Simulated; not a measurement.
For SnS2 (model structure, started from the anatase type, I4₁/amd, No. 141, 6 atoms in the cell), PBEsol (plane waves, PAW) gives:

lattice constant a: 5.242 Å
lattice parameter c: 10.889 Å
enthalpy of formation: -0.211 eV/atom

Task: What does PBE-D3(BJ) (plane waves, PAW) give for the same quantities?

Result: 
- lattice constant a: 5.283 Å (grows by 0.8 %)
- lattice parameter c: 10.608 Å (shrinks by 2.6 %)
- formation enthalpy: -0.220 eV/atom (moves by -0.009 eV/atom)

Changes are worked out from the printed values.

Unless a cell is named, each level is at its own relaxed cell (PBEsol 24.94, PBE-D3(BJ) 24.67 Å³/atom).

Levels without +SOC leave out spin–orbit coupling, which shifts energies and cells of such heavy elements.

The program's density-functional and Hartree–Fock values are scalar-relativistic unless marked +SOC, with PAW data made under PBE.

A model structure was made by putting elements into a prototype or built by hand; it is no filed structure, need not be a known phase, and can be a saddle point held by its symmetry.
